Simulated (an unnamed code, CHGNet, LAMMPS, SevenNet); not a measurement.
# How well does each level of theory give the lattice parameter a of antifluorite Na2O?

Reference value: 5.55 Å (measured, room temperature, no zero-point or thermal correction; as tabulated in Shukla et al. (1998), arXiv:cond-mat/9803380).

```json
[
 {"level (code)": "ionic model binks1994 (shell model, LAMMPS)", "value (Å)": "5.551"},
 {"level (code)": "ionic model catlow1992 (shell model, LAMMPS)", "value (Å)": "5.549"},
 {"level (code)": "CHGNet 0.3.0", "value (Å)": "5.617"},
 {"level (code)": "SevenNet-0", "value (Å)": "5.588"},
 {"level (code)": "LDA (unnamed code)", "value (Å)": "5.405"},
 {"level (code)": "PBE (unnamed code)", "value (Å)": "5.591"},
 {"level (code)": "PBEsol (unnamed code)", "value (Å)": "[?]"},
 {"level (code)": "r²SCAN (unnamed code)", "value (Å)": "[?]"},
 {"level (code)": "B3LYP (VWN-RPA form) (unnamed code)", "value (Å)": "[?]"},
 {"level (code)": "HSE06 (unnamed code)", "value (Å)": "5.508"},
 {"level (code)": "PBE0 (unnamed code)", "value (Å)": "5.508"},
 {"level (code)": "Hartree–Fock (unnamed code)", "value (Å)": "[?]"}
]
```

**Question.** What belongs in the gaps?

**Answer.** 
- PBEsol (unnamed code), value (Å): 5.522
- r²SCAN (unnamed code), value (Å): 5.497
- B3LYP (VWN-RPA form) (unnamed code), value (Å): 5.529
- Hartree–Fock (unnamed code), value (Å): 5.486

Differences against the reference: ionic model binks1994 +0.02 %, ionic model catlow1992 -0.02 %, CHGNet 0.3.0 +1.21 %, SevenNet-0 +0.68 %, LDA -2.61 %, PBE +0.74 %, PBEsol -0.50 %, r²SCAN -0.95 %, B3LYP (VWN-RPA form) -0.38 %, HSE06 -0.76 %, PBE0 -0.76 %, Hartree–Fock -1.15 %.

The reference is not for a static lattice or low temperature, so close values are not ranked against it. Off by more than 1.25 %, or 1.75 % on the side where a correction would as a rule narrow the miss (bounds picked here): LDA (-2.61 %).

The reference isn't brought to a static lattice, while the calculations are for one, so the differences are not the levels' errors alone. A static lattice is as a rule a little smaller than the measured one.  Cutoffs and k meshes differ between the levels. The unnamed code's density-functional and Hartree–Fock values are scalar-relativistic unless marked +SOC, with PAW data made under PBE.

Empirical potentials (ionic model binks1994, ionic model catlow1992) are fitted to chosen data: where that held the value shown, agreement is built in, and what lay outside the fit can be far off. Machine-learned potentials (CHGNet 0.3.0, SevenNet-0) are trained on DFT data: a solid inside that data is no test of them.

Differences are worked out from the printed values.
